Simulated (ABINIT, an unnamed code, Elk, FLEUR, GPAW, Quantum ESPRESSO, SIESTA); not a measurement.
# Code comparison for Li₂O (Fm-3m, 3 atoms in the cell)

Self-consistent single point.

```xyz
3
Lattice="0.0000 2.2808 2.2808 2.2808 0.0000 2.2808 2.2808 2.2808 0.0000" Properties=species:S:1:pos:R:3 pbc="T T T"
Li     3.4212     3.4212     3.4212
Li     1.1404     1.1404     1.1404
O      0.0000     0.0000     0.0000
```

Shared settings, as the unnamed code writes them: kpoints.mp_grid.grid = 4 4 4; scf.occupations.method = fermi_dirac; scf.occupations.width = 0.02 eV. Potentials and cutoffs stand in the table.

| code | model | gap on the mesh (eV) | cutoff |
|---|---|---|---|
| unnamed code | PBE, default PAW files | 5.062 | default |
| Elk | PBE, all-electron FP-LAPW, Elk's shipped species files, APW+lo basis with extra local orbitals | 5.057 | rgkmax 7.5 |
| Quantum ESPRESSO | PBE, PseudoDojo standard norm-conserving (PBE) pseudopotentials | 5.079 | 85 Ry |
| GPAW | PBE, GPAW PAW datasets PBE (gpaw-data 1.0.1) | 5.041 | 900 eV |
| ABINIT | PBE, norm-conserving pseudopotentials (PseudoDojo nc-sr-05 PBE standard) | 5.079 | 1143 eV |
| FLEUR | PBE, all-electron FLAPW (FLEUR), scalar-relativistic valence | 5.085 | Kmax 4.6 1/bohr |
| SIESTA | GGA PBE, numerical atomic orbitals TZP, PseudoDojo PBE standard norm-conserving potentials (rewritten from UPF to PSML) | 5.180 | grid 300 Ry |

Gaps are read on the mesh.

The spread over the programs that give each value: gap on the mesh within 0.139 eV.

SIESTA uses small atom-centred bases, whose incompleteness enters pressures, forces and empty levels differently from a plane-wave cutoff. Elk and FLEUR treat all electrons, but the usual bases taken here (sphere radii, linearisation, local orbitals, empty states) were not tested for convergence, so the values are no reference for the others.

On the base mesh (6 6 6) the same programs gave: the unnamed code pressure 3.56 GPa (with the Pulay correction, which the Quantum ESPRESSO and ABINIT pressures lack), gap on the mesh 5.066 eV; Quantum ESPRESSO pressure 3.40 GPa, gap on the mesh 5.082 eV; ABINIT pressure 3.40 GPa, gap on the mesh 5.082 eV; GPAW gap on the mesh 5.044 eV; Elk gap on the mesh 5.060 eV; FLEUR gap on the mesh 5.088 eV; SIESTA pressure 2.68 GPa, gap on the mesh 5.183 eV.

The starting cell comes from a database of computed structures (which also holds hypothetical and non-ambient phases and stackings), without a prior relaxation at this level. Its lattice was rescaled by a random factor within 2.5 % of one.

Left out of this page: CP2K (on another mesh).

Keys are those of the unnamed code.
